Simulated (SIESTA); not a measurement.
**How far to go with shifted k-point meshes: PbTiO₃ (P4mm, 5 atoms in the cell)**

```
CELL_PARAMETERS angstrom
      3.88830     0.00000     0.00000
      0.00000     3.88830     0.00000
      0.00000     0.00000     4.13755
ATOMIC_POSITIONS crystal
  Ti 0.50000 0.50000 0.55008
  Pb 0.00000 0.00000 0.00000
  O  0.50000 0.50000 0.11200
  O  0.00000 0.50000 0.61200
  O  0.50000 0.00000 0.61200
```

Method of the run: GGA PBE, numerical atomic orbitals DZP, PseudoDojo PBE standard norm-conserving potentials (rewritten from UPF to PSML) (SIESTA).

Base settings: XC.functional = GGA; XC.authors = PBE; potentials = PseudoDojo PBE standard; PAO.BasisSize = DZP; PAO.EnergyShift = 0.01 Ry; MeshCutoff = 350 Ry; kgrid.MonkhorstPack = 3 3 3; OccupationFunction = FD; ElectronicTemperature = 0.02 eV; MaxSCFIterations = 150.

Shifted meshes do not hold Γ, so a gap read on them misses any band edge there.

Only quantities that move along the ladder and can be compared are tabulated.

Core times come from one kind of shared machine, to one figure; runs under 30 s give none.

The starting cell has typed, rounded lattice constants, without a prior relaxation at this level. Its lattice was rescaled by up to half a per cent. One atom was moved a little off its site on purpose. Spin-orbit coupling is off. Values carry the incompleteness of an atom-centred basis. In the base run, with a pressure of about 5 GPa the cell is away from its equilibrium volume at this level. In the base run, forces exceed 1 eV/Å.

| kgrid.MonkhorstPack | free energy less the last step's (meV/atom) | pressure (GPa) | largest difference of a force vector from the last step's (eV/Å) | gap on the mesh (eV) | core time / last (rough) |
|---|---|---|---|---|---|
| 2 2 2 shifted by 0.5 0.5 0.5 | -1.48 | 5.25 | – | 3.658 | 0.1 |
| 4 4 4 shifted by 0.5 0.5 0.5 | -0.33 | 4.77 | 0.016 | 2.466 | 0.1 |
| 5 5 5 shifted by 0.5 0.5 0.5 | -0.12 | 4.77 | 0.002 | 1.991 | 0.2 |
| 6 6 6 shifted by 0.5 0.5 0.5 | -0.01 | 4.78 | 0.001 | 1.999 | 0.2 |
| 7 7 7 shifted by 0.5 0.5 0.5 | 0.00 | 4.77 | 0.000 | 1.741 | 0.2 |
| 9 9 9 shifted by 0.5 0.5 0.5 | 0.00 | 4.78 | 0.000 | 1.628 | 0.3 |
| 11 11 10 shifted by 0.5 0.5 0.5 | 0.00 | 4.78 | 0.000 | 1.571 | 0.3 |
| 14 14 13 shifted by 0.5 0.5 0.5 | 0.00 | 4.78 | 0.000 | 1.560 | 0.6 |
| 17 17 16 shifted by 0.5 0.5 0.5 | 0.00 | 4.78 | 0.000 | 1.490 | 0.8 |
| 18 18 17 shifted by 0.5 0.5 0.5 | 0.00 | 4.78 | 0.000 | 1.510 | 1 |

Coarsest kgrid.MonkhorstPack that holds the pressure within 0.1 GPa of the last step, with all finer ones: 4 4 4 shifted by 0.5 0.5 0.5, at about 0.1 of the last step's time; the step before is off by 0.48 GPa.

Coarsest kgrid.MonkhorstPack that holds the free energy within 1 meV/atom of the last step, with all finer ones: 4 4 4 shifted by 0.5 0.5 0.5, at about 0.1 of the last step's time; the step before is off by 1.5 meV/atom.

The gap on the mesh falls from 3.658 eV to about 1.5 eV, with only small rises on the way, as finer shifted meshes come closer to Γ. It settles far later than the free energy and the pressure.
